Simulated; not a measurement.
Consider BaTiO$_{3}$ (space group P4mm, No. 99; a = 3.973 Å, c = 4.112 Å). This tetragonal phase is held by symmetry here: at 0 K it is unstable towards the rhombohedral phase. Axes: x, y, z lie along a, b, c of the conventional cell.

Calculations: r2SCAN (plane waves to 500 eV, PAW, no spin-orbit coupling), earlier PAW set.

Perturbation: strain tensor (xx, yy, zz, yz, xz, xy) = (+0.55, +1.51, −1.62, +1.01, −0.61, −0.41) %; the atoms relax in the strained cell.

### Question
Estimate the effect on the stress.

### Answer
The stress (xx, yy, zz, yz, xz, xy; compression positive) is (0.39, 0.21, 0.13, -1.78, 1.03, 0.56) GPa.

### Question
How does this affect the largest internal atomic displacement?

### Answer
The largest internal atomic displacement is 0.115 Å. It is that of Ti, which moves off the c axis to sit close to three O atoms (1.86 to 1.89 Å), as in the rhombohedral phase. The polar distortion thus turns under this strain, and the stress above isn't the linear elastic response of the tetragonal phase.

All final runs are without spin polarisation.

The program is a code for electronic structure.
